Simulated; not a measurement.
This concerns the energy of the reaction as written. Reaction: cell B + C2H2 (gas) → cell A. A negative value means that the right-hand side lies lower.

Cell A: a slab of Pd (fcc, Fm-3m) cut along (111), 60 atoms, hexagonal cell of 11.16 Å (107.9 Å²), symmetry P3 within 0.02 Å, 7.1 Å thick under 16 Å of vacuum, in-plane vectors held at the crystal's; planes from bottom to top: Pd16 × 3 | C6H6, its two faces unlike (dipole correction applied); added, foreign or displaced atoms, above the top plane: C6H6 bound through C to 3 Pd at 2.23 Å; spin state with PBE: run without spin, k-point mesh 4×4×1.
```xyz
60
Lattice="11.1596 0.0000 0.0000 5.5798 9.6645 0.0000 0.0000 0.0000 22.6696" Properties=species:S:1:pos:R:3 pbc="T T T"
Pd     1.3909     0.8002     7.9710
Pd     4.1841     0.8049     7.9170
Pd     6.9755     0.8050     7.9170
Pd     9.7687     0.8002     7.9712
Pd     2.7918     3.2204     7.9199
Pd     5.5798     3.2224     7.9170
Pd     8.3678     3.2204     7.9199
Pd    11.1596     3.2172     7.9274
Pd     4.1873     5.6437     7.9712
Pd     6.9723     5.6438     7.9710
Pd     9.7609     5.6398     7.9274
Pd    12.5584     5.6398     7.9274
Pd     5.5798     8.0538     8.0454
Pd     8.3632     8.0529     7.9712
Pd    11.1597     8.0560     7.9199
Pd    13.9561     8.0528     7.9710
Pd    11.1598     1.5854    10.2489
Pd     2.7956     1.6091    10.1967
Pd     5.5798     1.6108    10.1847
Pd     8.3639     1.6095    10.1964
Pd    12.5572     4.0254    10.1818
Pd     4.1888     4.0225    10.1964
Pd     6.9705     4.0228    10.1967
Pd     9.7621     4.0254    10.1818
Pd    13.9714     6.4558    10.2489
Pd     5.5794     6.4533    10.3021
Pd     8.3477     6.4555    10.2489
Pd    11.1597     6.4460    10.1818
Pd    15.3537     8.8544    10.3021
Pd     6.9661     8.8536    10.3021
Pd     9.7665     8.8648    10.1964
Pd    12.5532     8.8649    10.1967
Pd     0.0028     0.0521    12.6623
Pd     2.8319     0.0232    12.4698
Pd     5.5798     0.0061    12.4675
Pd     8.3287     0.0248    12.4698
Pd     1.4060     2.4445    12.4635
Pd     4.1902     2.4132    12.4675
Pd     6.9696     2.4130    12.4675
Pd     9.7546     2.4440    12.4637
Pd     2.7708     4.8096    12.4637
Pd     5.5789     4.7843    12.4698
Pd     8.3888     4.8085    12.4635
Pd    11.1596     4.8323    12.4594
Pd     4.1383     7.2248    12.6623
Pd     7.0185     7.2199    12.6623
Pd     9.7938     7.2432    12.4637
Pd    12.5245     7.2437    12.4635
C     15.3027     8.0603    14.7327
C     16.0376     9.3076    14.7330
C      6.3038     9.2948    14.7327
C      7.0166     8.0347    14.7330
C      6.2925     6.8063    14.7327
C      4.8449     6.8190    14.7330
H     14.2547     8.0845    15.0339
H      9.9295     0.5477    15.0366
H      6.8488    10.1902    15.0339
H      8.0641     8.0399    15.0366
H      6.7956     5.8866    15.0339
H     15.4853     5.9092    15.0366
```

Cell B: a slab of Pd (fcc, Fm-3m) cut along (111), 56 atoms, hexagonal cell of 11.16 Å (107.9 Å²), symmetry Cm within 0.02 Å, 7.0 Å thick under 15 Å of vacuum, in-plane vectors held at the crystal's; planes from bottom to top: Pd16 × 3 | C4 | H4, its two faces unlike (dipole correction applied); added, foreign or displaced atoms, above the top plane: C2H2 bound through C to 3 Pd at 2.00–2.17 Å; C2H2 bound through C to 3 Pd at 2.00–2.18 Å; spin state with PBE: run without spin, k-point mesh 4×4×1.
```xyz
56
Lattice="11.1596 0.0000 0.0000 5.5798 9.6645 0.0000 0.0000 0.0000 22.1663" Properties=species:S:1:pos:R:3 pbc="T T T"
Pd     1.3839     0.7234     7.9417
Pd     4.1736     0.7281     7.9287
Pd     6.9861     0.7281     7.9287
Pd     9.7757     0.7234     7.9417
Pd     2.7846     3.1387     7.9365
Pd     5.5798     3.1421     7.9624
Pd     8.3751     3.1387     7.9365
Pd    11.1596     3.1420     7.9243
Pd     4.1825     5.5578     7.9706
Pd     6.9772     5.5578     7.9706
Pd     9.7673     5.5570     7.9070
Pd    12.5520     5.5570     7.9070
Pd     5.5798     7.9696     7.9693
Pd     8.3677     7.9700     7.9340
Pd    11.1596     7.9808     7.9127
Pd    13.9516     7.9700     7.9340
Pd    11.1596     1.5393    10.2441
Pd     2.8047     1.5539    10.2218
Pd     5.5798     1.5414    10.2063
Pd     8.3550     1.5539    10.2218
Pd    12.5594     3.9708    10.1903
Pd     4.1940     3.9568    10.2321
Pd     6.9656     3.9568    10.2321
Pd     9.7599     3.9708    10.1903
Pd    13.9622     6.3866    10.2248
Pd     5.5798     6.3668    10.2818
Pd     8.3571     6.3866    10.2248
Pd    11.1596     6.3812    10.1734
Pd    15.3477     8.7939    10.2253
Pd     6.9716     8.7939    10.2253
Pd     9.7646     8.7960    10.1888
Pd    12.5547     8.7960    10.1888
Pd     0.0000     0.0344    12.5903
Pd     2.8225    -0.0220    12.4668
Pd     5.5798    -0.0464    12.4628
Pd     8.3371    -0.0220    12.4668
Pd     1.3937     2.4027    12.4698
Pd     4.1602     2.3745    12.5611
Pd     6.9994     2.3745    12.5611
Pd     9.7659     2.4027    12.4698
Pd     2.7558     4.8135    12.4735
Pd     5.5798     4.8423    12.6040
Pd     8.4038     4.8135    12.4735
Pd    11.1596     4.8003    12.4590
Pd     4.1409     7.2291    12.5687
Pd     7.0187     7.2291    12.5687
Pd     9.7847     7.2112    12.4584
Pd    12.5346     7.2112    12.4584
C      4.8963     8.2878    14.0896
C      6.2634     8.2878    14.0896
H     15.3862     8.5264    14.9217
H      6.9331     8.5264    14.9217
C      4.8976     3.4101    14.1012
C      6.2621     3.4101    14.1012
H      4.2223     3.6473    14.9287
H      6.9374     3.6473    14.9287
```

Reference: an isolated C2H2 molecule (singlet) in a box of 11 × 11 × 15 Å.

All numbers come from an electronic-structure code, plane waves with PAW, its PAW set soft_1, cutoff 420 eV, 500 eV for r2SCAN. The structures are at rest with PBE, within the held lattices; other levels are single points on them. Neutral cells; Fermi-Dirac smearing of at most 0.10 eV in the solids, energies taken to zero width. The lattices are those relaxed with PBE, so at other levels the solids can be strained, which adds to the spread. Larger cells are relaxed from a start prepared with the learned potential CHGNet, on a coarser mesh till forces fall under 0.03 eV/Å, which some starts already meet. A dispersion term (D3(BJ), or D4 for r2SCAN) was computed beside these levels and is taken off wherever the name lacks it. Space groups of crystals are read within 0.01 Å. Static lattices, no vibrational contributions. No structure search was made; lower ones may exist. Values are for these cell sizes. Cell A has symmetry P3 within 0.02 Å and got no random move, so less symmetric positions, which may lie lower, weren't tried. Cell B has symmetry Cm within 0.02 Å and got no random move, so less symmetric positions, which may lie lower, weren't tried.

Q: What is the computed value (PBE)?

A: -4.15 eV, for cell B + C2H2 (gas) → cell A.

Q: What do the other levels give, and how wide is the spread?

A: 
```tsv
Functional	value (eV)	less PBE
r2SCAN	-4.38	-0.23
```

The levels shown span 0.23 eV, from r2SCAN (-4.38) to PBE (-4.15).
